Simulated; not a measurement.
Level of theory: PBE (plane waves to 420 eV, PAW).

Electrostatic potential energy of an electron, averaged over planes parallel to the surface, in eV from the highest filled level, for a constructed model of the (000-1) surface of 4H silicon carbide, C-terminated, (√3x√3)R30° B adatom at H3 (bottom of the slab: 3 H on 3 bottom sites):

```json
[
 {"z (Å)": "3.94", "V (eV)": "5.81"},
 {"z (Å)": "4.22", "V (eV)": "5.81"},
 {"z (Å)": "4.50", "V (eV)": "5.81"},
 {"z (Å)": "4.78", "V (eV)": "5.81"},
 {"z (Å)": "5.06", "V (eV)": "5.81"},
 {"z (Å)": "5.34", "V (eV)": "5.81"},
 {"z (Å)": "5.62", "V (eV)": "5.81"},
 {"z (Å)": "5.91", "V (eV)": "5.81"},
 {"z (Å)": "6.19", "V (eV)": "5.80"},
 {"z (Å)": "6.47", "V (eV)": "5.79"},
 {"z (Å)": "6.75", "V (eV)": "5.76"},
 {"z (Å)": "7.03", "V (eV)": "5.68"},
 {"z (Å)": "7.31", "V (eV)": "5.49"},
 {"z (Å)": "7.59", "V (eV)": "5.05"},
 {"z (Å)": "7.88", "V (eV)": "3.80"},
 {"z (Å)": "8.16", "V (eV)": "1.93"},
 {"z (Å)": "8.44", "V (eV)": "2.30"},
 {"z (Å)": "8.72", "V (eV)": "1.57"},
 {"z (Å)": "9.00", "V (eV)": "-2.29"},
 {"z (Å)": "9.28", "V (eV)": "-8.15"},
 {"z (Å)": "9.56", "V (eV)": "-12.40"},
 {"z (Å)": "9.84", "V (eV)": "-14.63"},
 {"z (Å)": "10.12", "V (eV)": "-14.71"},
 {"z (Å)": "10.41", "V (eV)": "-10.46"},
 {"z (Å)": "10.69", "V (eV)": "-4.03"},
 {"z (Å)": "10.97", "V (eV)": "0.60"},
 {"z (Å)": "11.25", "V (eV)": "0.69"},
 {"z (Å)": "11.53", "V (eV)": "-2.78"},
 {"z (Å)": "11.81", "V (eV)": "-8.46"},
 {"z (Å)": "12.09", "V (eV)": "-12.59"},
 {"z (Å)": "12.38", "V (eV)": "-14.79"},
 {"z (Å)": "12.66", "V (eV)": "-14.76"},
 {"z (Å)": "12.94", "V (eV)": "-10.41"},
 {"z (Å)": "13.22", "V (eV)": "-3.99"},
 {"z (Å)": "13.50", "V (eV)": "0.54"},
 {"z (Å)": "13.78", "V (eV)": "0.57"},
 {"z (Å)": "14.06", "V (eV)": "-2.91"},
 {"z (Å)": "14.34", "V (eV)": "-8.53"},
 {"z (Å)": "14.62", "V (eV)": "-12.62"},
 {"z (Å)": "14.91", "V (eV)": "-14.76"},
 {"z (Å)": "15.19", "V (eV)": "-14.80"},
 {"z (Å)": "15.47", "V (eV)": "-10.62"},
 {"z (Å)": "15.75", "V (eV)": "-4.18"},
 {"z (Å)": "16.03", "V (eV)": "0.50"},
 {"z (Å)": "16.31", "V (eV)": "0.63"},
 {"z (Å)": "16.59", "V (eV)": "-2.84"},
 {"z (Å)": "16.88", "V (eV)": "-8.68"},
 {"z (Å)": "17.16", "V (eV)": "-13.17"},
 {"z (Å)": "17.44", "V (eV)": "-15.86"},
 {"z (Å)": "17.72", "V (eV)": "-16.61"},
 {"z (Å)": "18.00", "V (eV)": "-13.36"},
 {"z (Å)": "18.28", "V (eV)": "-7.06"},
 {"z (Å)": "18.56", "V (eV)": "-0.76"},
 {"z (Å)": "18.84", "V (eV)": "3.04"},
 {"z (Å)": "19.12", "V (eV)": "4.95"},
 {"z (Å)": "19.41", "V (eV)": "5.73"},
 {"z (Å)": "19.69", "V (eV)": "6.06"},
 {"z (Å)": "19.97", "V (eV)": "6.20"},
 {"z (Å)": "20.25", "V (eV)": "6.26"},
 {"z (Å)": "20.53", "V (eV)": "6.29"},
 {"z (Å)": "20.81", "V (eV)": "6.30"},
 {"z (Å)": "21.09", "V (eV)": "6.30"},
 {"z (Å)": "21.38", "V (eV)": "6.31"},
 {"z (Å)": "21.66", "V (eV)": "6.31"},
 {"z (Å)": "21.94", "V (eV)": "6.31"},
 {"z (Å)": "22.22", "V (eV)": "6.31"},
 {"z (Å)": "22.50", "V (eV)": "6.31"},
 {"z (Å)": "22.78", "V (eV)": "6.31"}
]
```

Model: 28-atom slab, 10.6 Å thick at the start with caps and adatoms (thin: gaps and levels are the slab's own), 6x6x1 mesh, Fermi-Dirac 0.025 eV, dipole correction, 6 atoms held, the rest relaxed; start symmetry kept, larger cells not searched; no spin, no spin-orbit, no U. In PBE it is, or lies within 0.01 eV a 1x1 cell of, the lowest of the 2 structures of its composition computed so far; subsurface sites and larger cells were not tried.

**Question.** The surface cell has an area of 24.87 Å². What dipole along the normal does the step between the two vacuum levels imply?

**Answer.** the top vacuum level lies 0.50 eV above the bottom one; p = −ε₀ A ΔV (ε₀ = 0.005526 e/(V·Å)) gives -0.07 e·Å a cell.
